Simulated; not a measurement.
WS2 (P-3m1, No. 164, 12 atoms in the cell: a slab of four layers with a wide vacuum along c, not the bulk crystal; start mp-1028441; a measured phase of this formula has another space group), treated with r²SCAN (PAW).

Numerical settings: plane-wave cutoff 560 eV, 12×12×1 k mesh (along the axes of the cell as run), Fermi–Dirac smearing 0.01 eV, no spin polarisation, scalar-relativistic PAW data made under PBE.

Cell (relaxed at this level):

```xyz
12
Lattice="3.1817 0.0000 0.0000 -1.5908 2.7554 0.0000 0.0000 0.0000 35.3165" Properties=species:S:1:pos:R:3 pbc="T T T"
W      1.5908     0.9185    14.3921
W      0.0000     1.8369    20.9244
W      1.5908     0.9185    27.4597
W      0.0000     1.8369     7.8568
S      1.5908     0.9185     6.2978
S      0.0000     1.8369    29.0187
S      1.5908     0.9185    19.3649
S      0.0000     1.8369    15.9516
S      0.0000     1.8369    12.8326
S      1.5908     0.9185    22.4838
S      0.0000     1.8369    25.9001
S      1.5908     0.9185     9.4164
```

Q: Predict the band gap, smallest direct gap on the k points sampled and Γ–Γ gap.

A: 
- band gap = 1.44 eV
- smallest direct gap on the k points sampled = 1.88 eV
- Γ–Γ gap = 2.61 eV

Note: the level has no dispersion term, so the spacing of the four layers within the slab rests on weak binding.

Spin–orbit coupling is not included.

Computed values are for the static lattice.

It cost roughly 60 core-seconds of CPU time.

A start named mp-… is a Materials Project structure, which need not be a measured phase.
